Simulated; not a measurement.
Levels about the gap of amorphous alumina (Al32O48) (80 atoms in a cell of 856 Å³, 3.16 g/cm³; zone centre alone, so wide bands show as single levels with stretches between that a denser mesh fills), at the geometry that PBE relaxed, where it gives 1.9 GPa on a denser mesh. The participation number counts the atoms over which a state spreads; weights are charges in smoothed Voronoi cells. The levels come from a single point, so bond lengths are those of that geometry. Method of the levels: PBE, scalar-relativistic without spin-orbit coupling. Sampling: the zone centre alone; Fermi-Dirac width 0.02 eV; no spin polarisation. At PBE the levels at the filled edge of the gap are localised (band-tail or defect states), and the nearest spread-out levels lie 3.9 eV apart at the zone centre.

A CHGNet melt-quench gave the starting glass, which DFT then relaxed. O atoms were pushed apart under 1.9 Å during the dynamics, to hinder bonds among them. The hot cell started wider than the set density and was brought back towards it in steps. It is the lowest in DFT energy of 8 quenches. It is a model cell: composition and starting density were chosen by hand, and all elements were melted together. No dispersion term was used. A short ab initio anneal came between quench and relaxation. Its density started from a set value of 3.16 and ended at 3.16 g/cm³. Cooling (nominally 280 K/ps over its main leg) ran many orders faster than in experiment, which tends to leave more defects and strain. Values belong to this one cell and scatter from quench to quench. The volume was held where the preparation left it and the shape relaxed, at a PBE pressure of 1.9 GPa. Stress components on the final sampling reach 2.0 GPa.

| E - E(highest filled), eV | filling | participation number | largest on | weight O | weight Al |
|---|---|---|---|---|---|
| -0.45 | filled | 12.7 | O, 3 neighbours | 0.94 | 0.06 |
| -0.44 | filled | 18.7 | O, 3 neighbours | 0.95 | 0.05 |
| -0.30 | filled | 17.5 | O, 3 neighbours | 0.95 | 0.05 |
| -0.27 | filled | 14.8 | O, 3 neighbours | 0.95 | 0.05 |
| -0.20 | filled | 9.1 | O, 3 neighbours | 0.95 | 0.05 |
| -0.09 | filled | 6.1 | O, 3 neighbours | 0.95 | 0.05 |
| 0.00 | filled | 6.9 | O, 3 neighbours | 0.96 | 0.04 |
| 3.56 | empty | 63.1 | O, 2 neighbours | 0.59 | 0.41 |
| 5.52 | empty | 25.7 | Al, 5 neighbours | 0.56 | 0.44 |
| 5.77 | empty | 26.6 | Al, 4 neighbours | 0.58 | 0.42 |
| 5.82 | empty | 35.9 | Al, 4 neighbours | 0.62 | 0.38 |
| 5.94 | empty | 31.1 | Al, 4 neighbours | 0.62 | 0.38 |
| 6.12 | empty | 37.3 | Al, 4 neighbours | 0.60 | 0.40 |
| 6.24 | empty | 42.3 | O, 3 neighbours | 0.57 | 0.43 |

Most localised among these is the filled level at -0.09 eV, on a O atom, which has 3 neighbours (Al 1.77 Å, Al 1.81 Å, Al 1.82 Å).
